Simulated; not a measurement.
# GaN, pressure series

Take GaN in the wurtzite structure (space group P6_3mc, No. 186) as the base.

GaN has the hexagonal space group P6₃mc (No. 186), the wurtzite structure, Pearson symbol hP4. Lattice parameters: a = b = 3.1826 Å, c = 5.1853 Å, α = β = 90.00°, γ = 120.00°. Ga on 2b sees 4 N at 1.946–1.953 Å (tetrahedral). N on 2b is coordinated by 4 Ga at 1.946–1.953 Å (tetrahedral). (Neighbours: up to the widest gap in distance over summed covalent radii, below 1.35, at either atom; cation-cation and far metal-metal contacts left out.)

Cell and atoms are relaxed at each pressure.

Levels (PAW): PBEsol (420 eV, no spin-orbit coupling); r2SCAN (500 eV, without spin-orbit coupling); HSE06 (420 eV, without spin-orbit coupling).

```csv
pressure (GPa),"band gap, PBEsol (eV)","band gap, r2SCAN (eV)","band gap, HSE06 (eV)"
-2,1.80,2.27,3.11
-1,1.84,2.31,3.15
0,1.88,2.35,3.19
1.8,1.94,2.41,3.26
4.2,?,?,?
9,2.16,2.65,3.52
18,2.40,2.90,3.80
```

Fit E_g = E₀ + αP + βP² to the rows shown and predict the withheld row.

Least squares on the printed values gives 

- PBEsol: E₀ = 1.88 eV, α = 34.9 meV/GPa, β = -0.32 meV/GPa² (largest residual 0.00 eV); this predicts 2.02 eV, and the run gives 2.01 eV, in agreement
- r2SCAN: E₀ = 2.35 eV, α = 36.7 meV/GPa, β = -0.33 meV/GPa² (largest residual 0.00 eV); this predicts 2.50 eV, and the run gives 2.50 eV, in agreement
- HSE06: E₀ = 3.19 eV, α = 39.4 meV/GPa, β = -0.31 meV/GPa² (largest residual 0.00 eV); this predicts 3.35 eV, and the run gives 3.35 eV, in agreement.

Single points use the geometry relaxed with PBEsol. Load acts through the strain it causes; cell and atoms are relaxed under it. No phonon test of stability was made. Tetrahedral semiconductors of this kind turn to denser phases somewhere between about 1 and 50 GPa; those were not computed, so compressed cells here can lie past the real transition.
